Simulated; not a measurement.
zinc blende GaAs, (110) cell, strained to Si (held in plane at the lattice of Si): strain -4.77 and -4.84 % in plane, +3.09 % along the normal after relaxing.

```yaml
crystal:
  lattice:
    - [3.86904, 0.00000, 0.00000]
    - [0.00000, 5.46735, 0.00000]
    - [0.00000, 0.00000, 4.18844]
  atoms:
    - { symbol: Ga, position: [0.00000, 0.99352, 0.00000] }
    - { symbol: As, position: [0.50000, 0.25648, 0.00000] }
    - { symbol: Ga, position: [0.50000, 0.49352, 0.50000] }
    - { symbol: As, position: [0.00000, 0.75648, 0.50000] }
```

Levels used, each named beside its values: PBE (plane waves to 420 eV, PAW); r2SCAN (plane waves to 500 eV, PAW); PBE with spin-orbit coupling (plane waves to 420 eV, PAW); HSE06 (plane waves to 420 eV, PAW); HSE06 with spin-orbit coupling (plane waves to 420 eV, PAW). Geometries and values that name no level are of the first. Values not marked SOC have no spin–orbit coupling; PBE gaps are too small against experiment. Its k-point mesh 8×6×7, Fermi–Dirac width 0.01 eV. HSE06 ran on meshes of its own (5×4×5, 4×3×4); its edges and gaps are taken over the mesh and over extra points off it, mostly where PBE has its edges.

All levels ran on one geometry.

| level | mesh | gap (eV) | valence edge over the mean potential (eV) | conduction edge (eV) |
|---|---|---|---|---|
| PBE | 8×6×7 | 0.30 | 2.34 | 2.64 |
| r2SCAN | 8×6×7 | 0.66 | 2.10 | 2.76 |
| HSE06 | 5×4×5 | 1.02 | 1.94 | 2.96 |
| PBE+SOC | 8×6×7 | 0.25 | 2.40 | 2.64 |
| HSE06+SOC | 4×3×4 | 0.97 | 2.00 | 2.97 |
